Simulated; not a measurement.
Consider the energy of the reaction as written. Reaction: 3/4 cell B + 1/8 Cl2 (gas) → cell A. A negative value means that the right-hand side lies lower.

Cell A: a slab of Ru (hcp, P6₃/mmc) cut along (0001), 25 atoms, hexagonal cell of 4.71 Å (19.2 Å²), symmetry P31m within 0.02 Å, 16.8 Å thick under 16 Å of vacuum, in-plane vectors held at the crystal's; planes from bottom to top: Ru3 × 8 | Cl, its two faces unlike (dipole correction applied); added, foreign or displaced atoms, above the top plane: Cl bound to 3 Ru at 2.50 Å; spin state with PBE: run without spin, k-point mesh 11×11×1.
```
Ru24Cl
1.0
    4.71429     0.00000     0.00000
    2.35714     4.08269     0.00000
    0.00000     0.00000    32.92922
Ru Cl
24 1
Direct
  0.66661   0.33333   0.24598
  0.00000   0.00002   0.30863
  0.66665   0.33333   0.37404
  0.00000   0.00022   0.43951
  0.66685   0.33333   0.50455
  0.00000   0.99958   0.56997
  0.66600   0.33333   0.63557
  0.00000   0.00400   0.69799
  0.00000   0.66672   0.24598
  0.33331   0.33333   0.30863
  0.00000   0.66668   0.37404
  0.33312   0.33333   0.43951
  0.00000   0.66648   0.50455
  0.33375   0.33333   0.56997
  0.00000   0.66734   0.63557
  0.32933   0.33333   0.69799
  0.33339   0.99994   0.24598
  0.66669   0.66665   0.30863
  0.33335   0.99999   0.37404
  0.66688   0.66645   0.43951
  0.33315   0.00019   0.50455
  0.66625   0.66708   0.56997
  0.33400   0.99933   0.63557
  0.67067   0.66266   0.69799
  0.00000   0.33333   0.75730
```

Cell B: a slab of Ru (hcp, P6₃/mmc) cut along (0001), 33 atoms, hexagonal cell of 5.44 Å (25.7 Å²), symmetry P3m1 within 0.02 Å, 16.8 Å thick under 16 Å of vacuum, in-plane vectors held at the crystal's; planes from bottom to top: Ru4 × 8 | Cl, its two faces unlike (dipole correction applied); added, foreign or displaced atoms, above the top plane: Cl bound to 3 Ru at 2.50 Å; spin state with PBE: run without spin, k-point mesh 8×8×1.
```
Ru32Cl
1.0
    5.44359     0.00000     0.00000
    2.72180     4.71429     0.00000
    0.00000     0.00000    32.92922
Ru Cl
32 1
Direct
  0.83323   0.33338   0.24625
  0.33338   0.33338   0.24625
  0.83333   0.83333   0.24624
  0.33338   0.83323   0.24625
  0.00000   0.00000   0.30886
  0.50000   0.00000   0.30886
  0.00000   0.50000   0.30886
  0.50000   0.50000   0.30892
  0.83323   0.33339   0.37429
  0.33339   0.33339   0.37429
  0.83333   0.83333   0.37437
  0.33339   0.83323   0.37429
  0.00010   0.00010   0.43943
  0.49979   0.00010   0.43943
  0.00010   0.49979   0.43943
  0.50000   0.50000   0.43958
  0.83360   0.33320   0.50460
  0.33320   0.33320   0.50460
  0.83333   0.83333   0.50461
  0.33320   0.83360   0.50460
  0.99949   0.99949   0.56958
  0.50103   0.99949   0.56958
  0.99949   0.50103   0.56958
  0.50000   0.50000   0.56983
  0.83193   0.33404   0.63513
  0.33404   0.33404   0.63513
  0.83333   0.83333   0.63601
  0.33404   0.83193   0.63513
  0.00243   0.00243   0.69791
  0.49513   0.00243   0.69791
  0.00243   0.49513   0.69791
  0.50000   0.50000   0.69710
  0.16667   0.16667   0.75749
```

Reference: an isolated Cl2 molecule (singlet) in a box of 11 × 11 × 14 Å.

Computed with an electronic-structure code (plane waves, PAW), its PAW set soft_1, cutoff 420 eV, 500 eV for r2SCAN. The structures are at rest with PBE, within the held lattices; other levels are single points on them. Neutral cells; Fermi-Dirac smearing of at most 0.10 eV in the solids, energies taken to zero width. The lattices are those relaxed with PBE, so at other levels the solids can be strained, which adds to the spread. Larger cells are relaxed from a start prepared with the learned potential CHGNet, on a coarser mesh till forces fall under 0.03 eV/Å, which some starts already meet. A dispersion term (D3(BJ), or D4 for r2SCAN) was computed beside these levels and is taken off wherever the name lacks it. Space groups of crystals are read within 0.01 Å. No zero-point or thermal terms. No structure search was made; lower ones may exist. No Hubbard U is applied. No correction for cell size. The cells' k-point meshes differ in density, so the last digit is unsettled. Cell A has symmetry P31m within 0.02 Å and got no random move, so less symmetric positions, which may lie lower, weren't tried. Cell B has symmetry P3m1 within 0.02 Å and got no random move, so less symmetric positions, which may lie lower, weren't tried.

Predict the value from r2SCAN.

-0.69 eV, for 3/4 cell B + 1/8 Cl2 (gas) → cell A.

What do the other levels give, and how wide is the spread?


```
Method  value (eV)  less r2SCAN
------  ----------  -----------
PBE          -0.62         0.07
```

The two levels shown span 0.07 eV, with r2SCAN giving the more negative value.

The program is a first-principles code.
